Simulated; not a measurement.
One thermal frame of Li3OCl (antiperovskite; a metastable compound), cell Li81Cl27O27, with the crystal as the starting point [in the run: it stayed crystalline; mean temperature 686 K (target 700 K); density 1.92 g/cm³, volume +5 % from the start crystal's], 700 K, computed (plane waves, PAW) at several levels on the same positions and k-sampling (Γ only); no spin polarisation or spin-orbit coupling.

The frame comes from MD with PBE. The base level is PBE (cutoff 420 eV), whose static pressure on this k-sampling is -0.5 GPa. On the run's last frame a denser k-mesh moved the forces by 0.002 eV/Å rms, the static pressure by -0.04 GPa and the free energy by -1 meV/atom, which is about how far such values are converged. That check is the base level's. Differences between levels on one k-sampling err less than the absolute values. Cutoffs of the other levels: 500 eV for r2SCAN, the files' default (420 eV for most) otherwise. Volume per atom 12.51 Å³.

```csv
level,static pressure less the base's (GPa),rms force change from the base (eV/Å),gap at the supercell's Γ (eV),cost
PBE,0,0,(not given),(base)
r2SCAN,[?],0.02,[?],(not compared)
```

Q: Complete the blanks.

A: 
- r2SCAN, static pressure less the base's (GPa): -1.3
- r2SCAN, gap at the supercell's Γ (eV): 4.63

The program is an electronic-structure code.
